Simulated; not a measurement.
Consider BAs in the zinc blende structure (space group F-43m, No. 216; a = 4.8093 Å). Axes: x, y, z lie along the cube axes.

All numbers come from plane-wave PAW DFT at the PBE level (unnamed code 420 eV), spin-orbit coupling left out.

Strains are applied to the cell and any free atomic positions relax.

One change was made to it. Results:

The shortest interatomic distance decreases by 0.69 pm (208.2 pm → 207.6 pm); the energy increases by 1.2 meV/atom; the smallest direct gap falls by 0.094 eV to 3.16 eV.

Q: What was done to the base?
(A) uniaxial strain ε_zz = −2.00 %
(B) uniaxial strain ε_zz = +2.50 %
(C) uniaxial strain ε_zz = −1.00 %

A: C, uniaxial strain ε_zz = −1.00 %. For comparison, the energy relative to the base in the other runs: uniaxial strain ε_zz = +2.50 % gives +7.1 meV/atom; uniaxial strain ε_zz = −2.00 % gives +4.7 meV/atom.

Stability against distortions was not tested.
